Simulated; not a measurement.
The reference is KBr in the rock salt structure (space group Fm-3m, No. 225; a = 6.608 Å). Axes: x, y, z lie along the cube axes.

The values are results of plane-wave PAW DFT at the r2SCAN level (unnamed code 500 eV), without spin-orbit coupling, not measurements.

Strains are applied to the cell and any free atomic positions relax; under biaxial strain the out-of-plane vector relaxes too; under stress the whole cell relaxes.

One change was made to it. Results:

| quantity | base | after |
|---|---|---|
| valence-band top at Γ (three highest levels, from the VBM) | 0.00, 0.00, 0.00 eV | 0.00, -0.05, -0.05 eV |
| energy relative to the base (free energy F) | 0 meV/atom | +16 meV/atom |
| valley order (the lowest conduction-band minima on the path, energy above the VBM, named in the base's zone) | Γ 5.07 eV; X along ⟨100⟩ 6.36 eV | Γ 5.14 eV; X along [100] 6.20 eV; X along [001] 6.31 eV |
| volume per atom | 36.07 Å³ | 34.55 Å³ |

Problem. What was done to the base?
A) strain tensor (xx, yy, zz, yz, xz, xy) = (+1.72, +1.76, −0.03, −1.67, −1.29, −1.61) %
B) uniaxial stress, 3 GPa compression along x
C) biaxial strain −1.16 %, plane normal [110], relaxed out of plane
D) biaxial strain −0.92 %, plane normal [001], relaxed out of plane

Solution. B, uniaxial stress, 3 GPa compression along x. For comparison, the valley order in the other runs: biaxial strain −1.16 %, plane normal [110], relaxed out of plane gives Γ 5.08 eV; X along [001] 6.31 eV; X along [010] 6.33 eV; strain tensor (xx, yy, zz, yz, xz, xy) = (+1.72, +1.76, −0.03, −1.67, −1.29, −1.61) % gives Γ 4.90 eV; X along [001] 6.31 eV; X along [100] 6.34 eV; X along [010] 6.34 eV; biaxial strain −0.92 %, plane normal [001], relaxed out of plane gives Γ 5.11 eV; X along [100] 6.33 eV; X along [001] 6.35 eV.

The levels and masses belong to the bands next to the band gap. Beyond what the load breaks, stability against distortions was not tested.
